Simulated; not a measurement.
Start of a relaxation of (ZnSe)5/(ZnTe)5 zinc blende (001) superlattice on ZnTe:

```
CELL_PARAMETERS angstrom
      4.36992     0.00000     0.00000
      0.00000     4.36992     0.00000
      0.00000     0.00000    29.03000
ATOMIC_POSITIONS crystal
  Zn 0.00000 0.00000 0.00000
  Se 0.50000 0.00000 0.04678
  Zn 0.50000 0.50000 0.09356
  Se 0.00000 0.50000 0.14034
  Zn 0.00000 0.00000 0.18712
  Se 0.50000 0.00000 0.23390
  Zn 0.50000 0.50000 0.28068
  Se 0.00000 0.50000 0.32745
  Zn 0.00000 0.00000 0.37423
  Se 0.50000 0.00000 0.42101
  Zn 0.50000 0.50000 0.46779
  Te 0.00000 0.50000 0.52101
  Zn 0.00000 0.00000 0.57423
  Te 0.50000 0.00000 0.62745
  Zn 0.50000 0.50000 0.68068
  Te 0.00000 0.50000 0.73390
  Zn 0.00000 0.00000 0.78712
  Te 0.50000 0.00000 0.84034
  Zn 0.50000 0.50000 0.89356
  Te 0.00000 0.50000 0.94678
```

Method: PBE (plane waves to 420 eV, PAW). No spin–orbit coupling. Its k-point mesh 6×6×1, Fermi–Dirac width 0.01 eV.

Held fixed: cell quantities a, b, angles; free forces relaxed under 0.02 eV/Å.

Problem. What does it relax into, and how much energy is released?

Solution. The energy falls by 0.066 eV, and the end has space group P-4m2, which the start had and the run cannot lower.

```
CELL_PARAMETERS angstrom
      4.36992     0.00000     0.00000
      0.00000     4.36992     0.00000
      0.00000     0.00000    28.43733
ATOMIC_POSITIONS crystal
  Zn 0.00000 0.00000 0.00478
  Se 0.50000 0.00000 0.05110
  Zn 0.50000 0.50000 0.09696
  Se 0.00000 0.50000 0.14255
  Zn 0.00000 0.00000 0.18823
  Se 0.50000 0.00000 0.23390
  Zn 0.50000 0.50000 0.27956
  Se 0.00000 0.50000 0.32524
  Zn 0.00000 0.00000 0.37084
  Se 0.50000 0.00000 0.41669
  Zn 0.50000 0.50000 0.46301
  Te 0.00000 0.50000 0.51697
  Zn 0.00000 0.00000 0.57105
  Te 0.50000 0.00000 0.62535
  Zn 0.50000 0.50000 0.67962
  Te 0.00000 0.50000 0.73390
  Zn 0.00000 0.00000 0.78818
  Te 0.50000 0.00000 0.84244
  Zn 0.50000 0.50000 0.89674
  Te 0.00000 0.50000 0.95083
```
